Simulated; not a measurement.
Defect migration in TiO2 (Pbca): O vacancy, charge state +2. The step: one O atom jumps into the vacancy from a nearby O site; the atom moves 2.81 Å along (-0.49, 0.04, -0.21) of the unit cell; the moving atom starts with neighbours Ti at 1.90, Ti at 1.92, Ti at 2.17 Å and ends with Ti at 1.93, Ti at 1.94, Ti at 2.13 Å. DFT values are from the program (plane-wave PAW, 420 eV unless said) in a cell of 96 host sites, spin-restricted, static, with no finite-size correction. The charge state is imposed; whether it is stable for some Fermi level was not computed. Forms of the defect that were not tried may lie lower. The start lies 0.45 eV above the lowest site run (PBE). For the PBE band: the saddle point's order was not checked.

| Level | Forward barrier (eV) | Cost of the band or of the saddle's single point |
|---|---|---|
| CHGNet universal potential (has no charge state), its own band | 0.82 | - |
| PBE, the Γ point alone, band relaxed | 1.01 | around 40 core-minutes (rough) |
| PBE, a 2×2×2 k-point mesh shifted by half a step, same geometries | 1.02 | very roughly 9 core-minutes |
| r2SCAN at 500 eV, the Γ point alone, same geometries | (withheld) | roughly 2.5 core-minutes |

Q: Fill in the missing entries.

A: 
- r2SCAN at 500 eV, the Γ point alone, same geometries, Forward barrier (eV): 1.09

The program is a code for electronic structure.
